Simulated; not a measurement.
**Effect of uniaxial strain ε_zz = −3.00 % on BAs**

Take BAs in the zinc blende structure (space group F-43m, No. 216; a = 4.768 Å) as the base. Axes: x, y, z lie along the cube axes.

Now apply this change: the cell is compressed by 3.00 % along z with no lateral relaxation, atoms relaxed at fixed cell.

Method: PBEsol (PAW, scalar-relativistic without spin-orbit coupling). Γ-centred 12×12×12 mesh, Fermi–Dirac width 0.05 eV.

- Volume per atom = 13.14 Å³ (base 13.55 Å³)
- Shortest interatomic distance = 3.863 bohr (base 3.901 bohr)
- Energy relative to the base (free energy F) = +11 meV/atom
- Pressure (mean of the normal stresses, compression positive) = 4.54 GPa (base 0.00 GPa)
- Band gap = 0.59 eV (base 1.08 eV)
- Gap character = indirect, Γ → Γ–M (78 % along)
- Smallest direct gap = 2.97 eV (base 3.25 eV)
- Electron mass = 1.1 mₑ along k, 0.21 mₑ across (off the special points) (base 1.1 mₑ along k, 0.21 mₑ across (off the special points))
- Hole mass = 0.24 mₑ along z, 0.21 mₑ across (at Γ)
- Valence-band top at Γ (three highest levels, from the VBM) = 0.00, -0.29, -0.29 eV (base 0.00, 0.00, 0.00 eV)
- Stress (xx, yy, zz, yz, xz, xy; compression positive) = (2.49, 2.49, 8.62, 0.00, 0.00, 0.00) GPa

Final structure:

```xyz
2
Lattice="0.0000 2.3839 2.3124 2.3839 0.0000 2.3124 2.3839 2.3839 0.0000" Properties=species:S:1:pos:R:3 pbc="T T T"
B      0.0000     0.0000     0.0000
As     1.1920     1.1920     1.1562
```

Cost of the whole job for the changed cell (relaxation, final SCF and bands): about 17 core-seconds (a rough figure).

Masses are band curvatures over ±0.01 Å⁻¹ around the edge. Along k means along the line from Γ to the band edge. No phonon test of stability was made. Labels are those of the standard path for the cell's own space group.
